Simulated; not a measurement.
PrPt2 (Fd-3m, No. 227), treated with r²SCAN (PAW).

Run with plane-wave cutoff 560 eV, 12×12×12 k mesh, Fermi–Dirac smearing 0.05 eV, spin-polarised with parallel moments, scalar-relativistic PAW data made under PBE.

Cell (relaxed at this level):

```yaml
crystal:
  lattice:
    - [0.00000, 3.88284, 3.88284]
    - [3.88284, 0.00000, 3.88284]
    - [3.88284, 3.88284, 0.00000]
  atoms:
    - { symbol: Pr, position: [0.00000, 0.00000, 0.00000] }
    - { symbol: Pr, position: [0.25000, 0.25000, 0.25000] }
    - { symbol: Pt, position: [0.62500, 0.62500, 0.62500] }
    - { symbol: Pt, position: [0.12500, 0.62500, 0.62500] }
    - { symbol: Pt, position: [0.62500, 0.62500, 0.12500] }
    - { symbol: Pt, position: [0.62500, 0.12500, 0.62500] }
```

**Question.** Estimate the bulk modulus that the calculation returns.

**Answer.** 
* **bulk modulus**: 151 GPa

Note: the magnetic order was assumed, not searched for or taken from measurement; the bulk modulus is −V dP/dV from two relaxed cells at ±2 % in volume; the 4f shell is treated without U or exact exchange, so its levels and filling can be wrong.

The run started spin-polarised and ended ferromagnetic, with about 2.3 μB on each Pr.

Spin–orbit coupling is not included.

It cost about 22 core-minutes (a rough figure) of CPU time.
